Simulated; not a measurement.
The parent structure is TaN in the rock salt structure (space group Fm-3m, No. 225; relaxed with 0.1 eV smearing).

```yaml
crystal:
  lattice:
    - [0.00000, 2.20876, 2.20876]
    - [2.20876, 0.00000, 2.20876]
    - [2.20876, 2.20876, 0.00000]
  atoms:
    - { symbol: N, position: [0.00000, 0.00000, 0.00000] }
    - { symbol: Ta, position: [0.50000, 0.50000, 0.50000] }
```

Cartesian axes are those of the cell as printed.

Method: PBE (plane waves to 420 eV, PAW, no spin-orbit coupling).

For the base:

| Item | Result |
|---|---|
| Band gap | zero |
| Shortest interatomic distance | 2.209 Å |

The change: tensor shear ε_xz = −1.08 % (engineering shear γ = -0.0216); the atoms relax in the strained cell.

**Question.** What does the calculation give for the energy relative to the base after the change?

**Answer.** The energy rises by 0.9 meV/atom.

**Question.** What happens to the stress?

**Answer.** The stress (xx, yy, zz, yz, xz, xy; compression positive) amounts to (0.1, 0.0, 0.1, 0.0, 1.3, 0.0) GPa.

**Question.** What happens to the band gap?

**Answer.** The band gap stays zero.

**Question.** Estimate the effect on the shortest interatomic distance.

**Answer.** The shortest interatomic distance remains 2.209 Å.

Whether these cells are dynamically stable was not tested. The final runs are not spin-polarised. This is not the structure that TaN has at room temperature and ambient pressure.

The program is a code for electronic structure.
